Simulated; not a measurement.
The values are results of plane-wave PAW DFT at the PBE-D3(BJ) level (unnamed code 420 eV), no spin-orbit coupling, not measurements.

The cells are hypothetical stackings of arsenic layers, relaxed from their start; none is grey arsenic, the stable phase, which has no gap at this level.

One of the cells below gave these results:

- Band gap: 0.44 eV
- Gap character (in this cell's own zone, which can be folded): indirect, K–Γ (80 % along) → Γ–M (69 % along)

Cell A:

```
CELL_PARAMETERS angstrom
      1.78448     1.03027     5.14475
     -1.78448     1.03027     5.14475
      0.00000    -2.06054     5.14475
ATOMIC_POSITIONS crystal
  As 0.62134 0.62134 0.62134
  As 0.37866 0.37866 0.37866
```

Cell B:

```
CELL_PARAMETERS angstrom
      3.56855     0.00000     0.00000
     -1.78428     3.09046     0.00000
      0.00000     0.00000    10.41923
ATOMIC_POSITIONS crystal
  As 0.66667 0.33333 0.43288
  As 0.33333 0.66667 0.56712
  As 0.33333 0.66667 0.93288
  As 0.66667 0.33333 0.06712
```

Cell C:

```
CELL_PARAMETERS angstrom
      3.58691     0.00000     0.00000
     -1.79346     3.10636     0.00000
      0.00000     0.00000     4.17547
ATOMIC_POSITIONS crystal
  As 0.66667 0.33333 0.33307
  As 0.33333 0.66667 0.66693
```

Which cell is it?

Cell B, As (space group P6_3/mmc, No. 194). The others: cell A has band gap 0.37 eV and gap character indirect, T → k = (0.091, -0.273, -0.273) in the run's primitive reciprocal basis; cell C has band gap zero.

Relaxations keep the symmetry of their start, so a distortion to a lower symmetry or another phase is not found. Labels are those of the standard path for the cell's own space group.
